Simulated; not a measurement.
The parent structure is Mg$_{2}$Si (space group Fm-3m, No. 225; a = 6.338 Å). Axes: x, y, z lie along the cube axes.

It is then changed as follows: biaxial strain −2.56 %, plane normal [111], relaxed out of plane (Cartesian); in-plane vectors clamped, the third vector and the atoms free.

Levels (PAW): r2SCAN (500 eV, scalar-relativistic without spin-orbit coupling); HSE06+SOC (420 eV, noncollinear with spin-orbit coupling).

The geometry is relaxed with r2SCAN.

- r2SCAN band gap: 0.27 eV
- r2SCAN valence-band top at Γ: 0.00, 0.00, -0.24 eV

With HSE06+SOC at the same geometry, the band gap rises by 0.107 eV to 0.37 eV; the valence-band top at Γ (three highest Kramers pairs, from the VBM) changes from 0.00, 0.00, -0.24 eV to 0.00, -0.02, -0.24 eV.

Single points use the geometry relaxed with r2SCAN. HSE06 gaps are upper bounds (no full band path). Differences between runs with and without spin-orbit coupling are approximate. No phonon test of stability was made. The zero or small gap of Mg2Si under biaxial strain −2.56 %, plane normal [111], relaxed out of plane can change with the level of theory.
